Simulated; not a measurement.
Band offset of BaS/NaI (110) on BaS by the potential line-up, from a (110) superlattice of 7 layers of BaS and 7 of NaI (both in the rock salt type), in-plane lattice that of BaS; the cell holds Ba7S7Na7I7. Offsets are the edge of NaI less that of BaS.

Levels used, each named beside its values: PBE (plane waves to 420 eV, PAW); HSE06 (plane waves to 420 eV, PAW). Geometries and values that name no level are of the first. Spin–orbit coupling is left out; PBE gaps are too small against experiment; with elements this heavy it can move edges by tenths of an eV. Its k-point mesh 5×4×1, Fermi–Dirac width 0.01 eV. HSE06 ran on meshes of its own (5×3×5, 5×3×4); its edges and gaps are taken over the mesh and over extra points off it, mostly where PBE has its edges.

| quantity (eV) | BaS | NaI |
|---|---|---|
| valence edge over the bulk's mean potential (HSE06) | 1.218 | -1.882 |
| conduction edge over the same (HSE06) | 4.360 | 2.700 |

In the superlattice the mean electrostatic potential energy in NaI lies +2.813 eV against that in BaS (PBE).

### Question
Work out the offsets and the type of alignment.

### Answer
Valence: -1.882 − (1.218) + (+2.813) = -0.29 eV. Conduction: 2.700 − (4.360) + (+2.813) = +1.15 eV. The junction is type I (straddling).
